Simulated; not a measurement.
Worked example: self-consistent single point of CsVN2 (R3m, 8 atoms in the cell) in the unnamed code.

Computed with PBEsol, harder PAW files (source: dft) made with PBE (plane waves; the unnamed code).

The change in words: lattice scaled by 0.98; basis.ecutwfc: 420 eV → 610 eV; hamiltonian.pseudopotentials: {kind: paw} (the program's default PAW files) → {kind: paw, source: dft}. Reference geometry:
```xyz
8
Lattice="0.0000 4.1928 4.1928 4.1928 0.0000 4.1928 4.1928 4.1928 0.0000" Properties=species:S:1:pos:R:3 pbc="T T T"
Cs     2.1253     2.1253     2.1253
Cs     0.0000     0.0000     0.0000
V      6.2892     6.2892     6.2892
V      4.1928     4.1928     4.1928
N      5.2410     5.2410     5.2410
N      5.2410     3.1446     3.1446
N      3.1446     3.1446     5.2410
N      3.1446     5.2410     3.1446
```

Reference input (self-consistent single point, DFT, PBEsol, plane waves, default PAW files made with PBE): basis.ecutwfc = 420 eV; kpoints.mp_grid.grid = 4 4 4; hamiltonian.xc = pbesol; hamiltonian.pseudopotentials = {kind: paw} (the program's default PAW files); scf.occupations.method = fixed. This run's input differs from it in these lines:

Unnamed-code input:
```diff
@@ -2,5 +2,5 @@
   lattice:
-    - [0.000000, 4.192795, 4.192795]
-    - [4.192795, 0.000000, 4.192795]
-    - [4.192795, 4.192795, 0.000000]
+    - [0.000000, 4.108939, 4.108939]
+    - [4.108939, 0.000000, 4.108939]
+    - [4.108939, 4.108939, 0.000000]
   atoms:
@@ -15,3 +15,3 @@
 basis:
-  ecutwfc: 420.0
+  ecutwfc: 610.0
 kpoints:
@@ -20,3 +20,3 @@
   xc: pbesol
-  pseudopotentials: { kind: paw }
+  pseudopotentials: { kind: paw, source: dft }
 scf:
```

The program printed (abridged):

```
SCF iter   1: F=—  HF=-18510.904717 eV  |F-HF|=—  |Δ(HF+E_count)|=         —  Δρ=8.55e-2  dr2=9.30e0  ethr=3.10e-3  ⟨swp⟩=9.5  Hψ=2798  notcnv=0  defer=82
all-band conjugate gradients solve this SCF's bands
preconditioner: auto → Resta (q_TF=auto, 2.398 Å⁻¹)
SCF iter   2: F=—  HF=-18511.246494 eV  |F-HF|=—  |Δ(HF+E_count)|=   3.42e-1  Δρ=1.14e-1  dr2=1.97e1  ethr=3.10e-3  ⟨swp⟩=5.6  Hψ=1568  notcnv=0  defer=77
   [... lines left out ...]
SCF iter  10: F=—  HF=-18509.450521 eV  |F-HF|=—  |Δ(HF+E_count)|=   3.76e-5  Δρ=1.59e-4  dr2=4.24e-5  ethr=5.08e-7  ⟨swp⟩=2.5  Hψ=750  notcnv=0  defer=78
SCF iter  11: F=—  HF=-18509.450334 eV  |F-HF|=—  |Δ(HF+E_count)|=   1.87e-4  Δρ=7.20e-5  dr2=8.35e-6  ethr=6.62e-8  ⟨swp⟩=3.5  Hψ=1042  notcnv=0  defer=77
SCF iter  12: F=—  HF=-18509.450333 eV  |F-HF|=—  |Δ(HF+E_count)|=   1.21e-6  Δρ=1.43e-5  dr2=2.06e-7  ethr=1.30e-8  ⟨swp⟩=3.0  Hψ=867  notcnv=0  defer=77
SCF iter  13: F=-18509.450333 eV  HF=-18509.450333 eV  |F-HF|=3.92e-9  |Δ(HF+E_count)|=   3.70e-9  Δρ=2.81e-6  dr2=8.52e-9  ethr=1.56e-10  ⟨swp⟩=40.2  Hψ=6505  notcnv=0
SCF 1 converged in 13 iterations: F = -18509.450333 eV  dr2 = 8.52e-9
Free energy (F): -18509.450333 eV
Internal energy: -18509.450333 eV  (E = F + TS)
E sigma→0 (E₀):  -18509.450333 eV
Fermi energy:    8.737085 eV
--- Forces (eV/Å), atoms counted from 1 ---
  atom   1  Cs    -0.08058526    -0.08058526    -0.08058526
  atom   2  Cs     0.03763267     0.03763267     0.03763267
  atom   3  V      0.01978432     0.01978432     0.01978432
  atom   4  V      0.02837091     0.02837091     0.02837091
  atom   5  N      0.00746175     0.00746175     0.00746175
  atom   6  N     -0.00963236    -0.00151538    -0.00151538
  atom   7  N     -0.00151538    -0.00151538    -0.00963236
  atom   8  N     -0.00151538    -0.00963236    -0.00151538
--- Stress (GPa, compression-positive) ---
        2.644810      -0.041726      -0.041726
       -0.041726       2.644810      -0.041726
       -0.041726      -0.041726       2.644810
  P = ⅓ Tr σ = 2.6448 GPa (26.448 kbar)
  The stress holds the Pulay correction. Without it, at fixed plane waves, as pw.x and ABINIT print it: P = -0.2197 GPa
```

The run converged in 13 iterations. Against the reference run the pressure goes from -3.92 to 2.64 GPa, the largest force goes from 0.109 to 0.140 eV/Å and the gap on the mesh goes from 0.481 to 0.562 eV. The full log also holds: “WARN: iter 2: σ=0 fill of 32 bands saw a band overlap (occupied 9.0231 eV > unoccupied 8.6731 eV) — on an unconverged iterate often a transient of an (band_overlap_at_count)”.

The starting cell comes from a database of computed structures (which also holds hypothetical and non-ambient phases and stackings), without a prior relaxation at this level. Its lattice was rescaled by up to half a per cent. One atom was moved a little off its site on purpose. For this run, on top of that: lattice scaled by 0.98. The unnamed code's pressure includes its estimate of the finite-basis (Pulay) stress. Without the estimate this run gives -0.22 GPa. The cutoff lies below the one recommended for these files.
